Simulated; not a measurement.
The parent structure is GeSe in the GeS type structure (space group Pnma, No. 62; a = 10.967 Å, b = 3.798 Å, c = 4.546 Å; layered, stacked along the Cartesian x axis).

Computed with r2SCAN+rVV10/PAW, no spin-orbit coupling.

Base values:

```
Item        Value
--------  -------
Band gap  1.03 eV
```

Modification: a free-standing slab of 1 layer (4 atoms, 4 a layer) is cut normal to the stacking axis, with 15 Å of vacuum and the in-plane cell relaxed.

Q: Estimate the effect on the band gap.

A: The band gap rises by 0.576 eV to 1.60 eV.

Q: Predict the new excess energy per area of both faces.

A: The excess energy per area of both faces (slab less bulk energy over the cell's area: twice a surface energy) amounts to 0.47 J/m².

The excess energy carries the mismatch between the slab's and the bulk's meshes. Stability against distortions was not tested.
